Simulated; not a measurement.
MgS: response to strain

Consider MgS in the rock salt structure (space group Fm-3m, No. 225; a = 5.2297 Å). Axes: x, y, z lie along the cube axes.

Strains are applied to the cell and any free atomic positions relax; under biaxial strain the out-of-plane vector relaxes too.

All numbers come from PBE, no SOC.

Candidates:
(a) tensor shear ε_yz = +0.33 %
(b) biaxial strain −0.81 %, plane normal [111], relaxed out of plane
(c) biaxial strain +2.28 %, plane normal [001], relaxed out of plane

Notes on the quantities. energy relative to the base: free energy F.

Order them by energy relative to the base, highest first.

(c) biaxial strain +2.28 %, plane normal [001], relaxed out of plane (+8.2 meV/atom), (b) biaxial strain −0.81 %, plane normal [111], relaxed out of plane (+1.2 meV/atom), (a) tensor shear ε_yz = +0.33 % (+0.1 meV/atom)

Whether these cells are dynamically stable was not tested.
